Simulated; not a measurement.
**CaF₂ in the fluorite structure (space group Fm-3m, No. 225)**

```xyz
3
Lattice="0.0000 2.7103 2.7103 2.7103 0.0000 2.7103 2.7103 2.7103 0.0000" Properties=species:S:1:pos:R:3 pbc="T T T"
Ca     0.0000     0.0000     0.0000
F      1.3551     1.3551     1.3551
F      4.0654     4.0654     4.0654
```

All numbers come from plane-wave PAW DFT at the PBEsol level (unnamed code 420 eV), no spin-orbit coupling. Γ-centred 11×11×11 mesh, Fermi–Dirac width 0.05 eV.

The volume per atom comes out as 13.27 Å³. The density is 3.26 g/cm³ and the band gap is 7.25 eV (indirect, from X to Γ). The total energy comes out as -1133.629 eV/atom (σ→0; compares only within this code and set-up).

Stability against distortions was not tested.
